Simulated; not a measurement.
Start from a 24-atom supercell of SnO2 in the rutile structure (space group P4_2/mnm, No. 136; a = 4.7685 Å, c = 3.2114 Å) at its relaxed geometry.

The values are results of PBEsol (PAW; 420 eV plane waves; no spin-orbit coupling), earlier PAW set, not measurements.

Base values:

The pressure is 0.0 GPa. The gap of the supercell comes out as 0.92 eV.

Now apply this change: one Sn atom is replaced by Te, atoms relaxed at fixed cell, starting from a slightly rattled geometry.

Question: How does this affect the pressure?

Answer: The pressure goes from zero to 4.8 GPa.

Question: Estimate the effect on the gap of the supercell.

Answer: The gap of the supercell decreases by 0.02 eV (0.92 eV → 0.90 eV). The two gaps lie between different bands, so their closeness doesn't mean that the host's gap is left intact: Te brings two more valence electrons than Sn, which fill one more band, and the new gap lies above that band.

Question: Estimate the effect on the largest displacement of a host atom from its site in the perfect cell.

Answer: The largest displacement of a host atom from its site in the perfect cell comes out as 0.07 Å.

In so small a cell the defect repeats every few ångströms: this is an ordered compound, not a dilute defect. With Te present, leaving out spin-orbit coupling can change the band edges. The defect cell was run with spin polarisation and a starting moment on Te, which died away: it ends non-magnetic, with 0.0 μB.
